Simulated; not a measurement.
**What Fe on a In site (arrangement B) does to InCuS2**

Start from a 16-atom supercell of InCuS2 in the chalcopyrite structure (space group I-42d, No. 122; a = 5.5220 Å, c = 11.1303 Å) at its relaxed geometry.

Modification: a neutral Fe on a In site (arrangement B), atoms relaxed at fixed cell, starting from a slightly rattled geometry.

The values are results of r2SCAN (plane waves to 500 eV, PAW, no SOC), not measurements. k-mesh 3×4×4 (Γ-centred); smearing 0.01 eV (Fermi–Dirac).

The pressure goes from zero to -2.5 GPa and the largest displacement of a host atom from its site in the perfect cell is 0.16 Å. The mean distance from the defect site to its nearest host atoms shrinks by 0.15 Å, from 2.49 Å to 2.34 Å.

Cost of the whole job for the changed cell (relaxation, final SCF and bands): very roughly 50 core-minutes.

Other magnetic orders, which the real material may have, were not ruled out. In so small a cell the defect repeats every few ångströms: this is an ordered compound, not a dilute defect. Spin-polarised in the final run: Fe on a In site; the other runs are not. The defect cell is spin-polarised and ends with 5.0 μB.

The program is an electronic-structure code.
